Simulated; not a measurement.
The slab is beta-cristobalite SiO2(111) with single silanols, 2x2 cell, lowest Si atoms H-capped and held; cell 10.3 x 10.3 Å at 60°; in-plane lattice constant set by hand; about 7 Å thick over the host's atoms, 24 atoms held. All values below come from PBE-D3(BJ) (plane waves to 420 eV, PAW). Sampling: 1x1x1 k points. The slab states were run without spin polarisation. A thicker slab, a larger cell or a denser mesh can move such energies by a tenth of an eV or more. All energies are electronic energies at 0 K, without vibrations. Each state was relaxed from one prepared geometry.

End state of this step: AlH3, bound to one O-H group, takes the H of a neighbouring group, which it binds too. Atoms near the product:

```
atom    x (Å)   y (Å)   z (Å)
------  -----  ------  ------
Si(5)   0.112  -3.198   6.748
Si(12)  2.804  -4.852   7.572
O(16)   0.353  -1.710   7.375
O(29)   1.395  -4.153   7.193
O(41)   4.021  -3.787   7.480
H(49)   1.972  -2.509   9.900
O(50)   2.829  -5.550   9.126
H(51)   2.461  -5.044   9.871
O(54)   5.022  -0.312   9.225
H(55)   5.751  -0.318   9.862
Al(a0)  4.160  -7.100   9.898
H(a1)   3.196  -7.371  11.130
H(a2)   2.720  -2.432   9.869
H(a3)   5.408  -6.099   9.969
```

Q: What energy does it take to move H2 into the gas, one a cell, with the surface relaxed behind it, and what are its closest contacts before it leaves?

A: 0.11 eV. Its closest contacts to the rest of the cell: H(49)...H(51) 2.58 Å, H(a2)...H(51) 2.63 Å, H(a2)...O(41) 3.04 Å.

Here AlH3 is the monomer. The cristobalite slab is an idealised model of a hydroxylated silica surface, not a relaxed bulk phase.
